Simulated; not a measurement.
Mg₂Sn (space group Fm-3m, No. 225)

Mg₂Sn is taken in the cubic space group Fm-3m (No. 225), Pearson symbol cF12. Conventional cell: a = 6.746 Å, b = 6.746 Å, c = 6.746 Å, α = 90.00°, β = 90.00°, γ = 90.00°. Sn on 4a has 8 Mg at 2.921 Å (cubic). Mg on 8c is coordinated by 4 Sn at 2.921 Å and 6 Mg at 3.373 Å. (Neighbours: up to the widest gap in distance over summed covalent radii, below 1.35, at either atom.)
(The calculation used a cell of 3 atoms; values per cell refer to that cell.)

Computed with PBEsol (PAW; 420 eV plane waves; spin-orbit coupling left out), earlier PAW set. Γ-centred 12×12×12 mesh, Fermi–Dirac width 0.05 eV.

Volume per atom: 25.58 Å³
Density: 3.62 g/cm³
Band gap: zero
Total energy: -3258.192 eV/atom (σ→0; compares only within this code and set-up)

Stability against distortions was not tested.
